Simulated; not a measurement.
Take ZnS in the zinc blende structure (space group F-43m, No. 216; a = 5.297 Å) as the base. Axes: x, y, z lie along the cube axes.

Structures relaxed with the program, LDA, PAW, cutoff 420 eV, without spin-orbit coupling.

Base:

Simulated powder pattern, Mo Kα, λ = 0.71073 Å (kinematic, ideal powder, no thermal factors, no anomalous dispersion; the 10 strongest lines at most, above 2 %, up to 2θ = 40°):

```csv
2θ (°),I/Imax (%),hkl
13.35,100,(111)
15.42,12,(200)
21.88,67,(220)
25.71,47,(311)
26.88,3.6,(222)
31.13,11,(400)
34.01,19,(331)
34.92,4.1,(420)
38.38,21,(422)
```

One thing is altered: the cell is compressed by 3.00 % along z with no lateral relaxation, atoms relaxed at fixed cell.

After the change:

Simulated powder pattern, Mo Kα, λ = 0.71073 Å (kinematic, ideal powder, no thermal factors, no anomalous dispersion; the 10 strongest lines at most, above 2 %, up to 2θ = 40°):

| 2θ (°) | I/Imax (%) | hkl |
|---|---|---|
| 13.49 | 100 | (111) |
| 15.42 | 8.4 | (200) |
| 21.88 | 23 | (202) |
| 22.22 | 44 | (220) |
| 25.79 | 32 | (311) |
| 26.38 | 15 | (131) |
| 31.13 | 7.5 | (400) |
| 34.53 | 12 | (331) |
| 38.58 | 14 | (422) |
| 39.20 | 6.8 | (242) |

The indices refer to the base's conventional cell; one index is shown for lines that coincide. In the table after the change they are written in the order x, z, y, so the second index belongs to the compressed z axis. The space group is now I-4m2 (No. 119).

The cells carry an imposed strain or load. No phonon test of stability was made.
